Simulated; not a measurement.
Here is the system:

End structure of the 1x1 (100) surface of rock-salt TiN (cut with top plane N + Ti):

```yaml
crystal:
  lattice:
    - [3.00301, 0.00000, 0.00000]
    - [0.00000, 3.00301, 0.00000]
    - [0.00000, 0.00000, 25.50000]
  atoms:
    - { symbol: N, position: [0.00000, 0.00000, 0.37332] }
    - { symbol: Ti, position: [0.50000, 0.50000, 0.37990] }
    - { symbol: N, position: [0.50000, 0.50000, 0.45741] }
    - { symbol: Ti, position: [0.00000, 0.00000, 0.45964] }
    - { symbol: N, position: [0.00000, 0.00000, 0.54259] }
    - { symbol: Ti, position: [0.50000, 0.50000, 0.54036] }
    - { symbol: N, position: [0.50000, 0.50000, 0.62668] }
    - { symbol: Ti, position: [0.00000, 0.00000, 0.62010] }
```

Model: 8-atom slab, 6.5 Å thick at the start (thin: gaps and levels are the slab's own), 10x10x1 mesh, Fermi-Dirac 0.1 eV, dipole correction, 4 atoms held, the rest relaxed; symmetry of the start imposed; no spin, no spin-orbit, no U.

**Question.** Give the work function of the top face at the level PBE.

**Answer.** 2.82 eV
